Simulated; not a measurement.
Band offsets of ZnSe less ZnS at a (001) junction, both in the zinc blende type on the lattice of ZnSe strained by -2 %, plain interfaces, from a 6/6 superlattice relaxed at PBE. Every level ran on that geometry; hybrids on coarser meshes.

Methods: PBE (plane waves to 420 eV, PAW); r2SCAN (plane waves to 500 eV, PAW); HSE06 (plane waves to 420 eV, PAW); HSE06 with spin-orbit coupling (plane waves to 420 eV, PAW). Geometries and values that name no level are of the first. Values not marked SOC have no spin–orbit coupling; PBE gaps are too small against experiment. Its k-point mesh 6×6×1, Fermi–Dirac width 0.01 eV. HSE06 ran on meshes of its own (5×5×4, 4×4×1, 4×4×3); its edges and gaps are taken over the mesh and over extra points off it, mostly where PBE has its edges.

```json
[
 {"level": "PBE", "valence offset (eV)": "+0.38", "conduction offset (eV)": "-0.21", "alignment": "type I"},
 {"level": "r2SCAN", "valence offset (eV)": "+0.39", "conduction offset (eV)": "-0.18", "alignment": "type I"},
 {"level": "HSE06 edges, PBE line-up", "valence offset (eV)": "?", "conduction offset (eV)": "?", "alignment": "?"},
 {"level": "HSE06", "valence offset (eV)": "?", "conduction offset (eV)": "?", "alignment": "–"},
 {"level": "HSE06+SOC", "valence offset (eV)": "?", "conduction offset (eV)": "?", "alignment": "?"}
]
```

Some entries are withheld; supply them.


- HSE06 edges, PBE line-up, valence offset (eV): +0.46
- HSE06 edges, PBE line-up, conduction offset (eV): -0.22
- HSE06 edges, PBE line-up, alignment: type I
- HSE06, valence offset (eV): +0.49
- HSE06, conduction offset (eV): -0.19
- HSE06+SOC, valence offset (eV): +0.62
- HSE06+SOC, conduction offset (eV): -0.18
- HSE06+SOC, alignment: type I

Against the last row, PBE's valence offset differs by -0.24 eV and its conduction offset by -0.03 eV (PBE less that row).
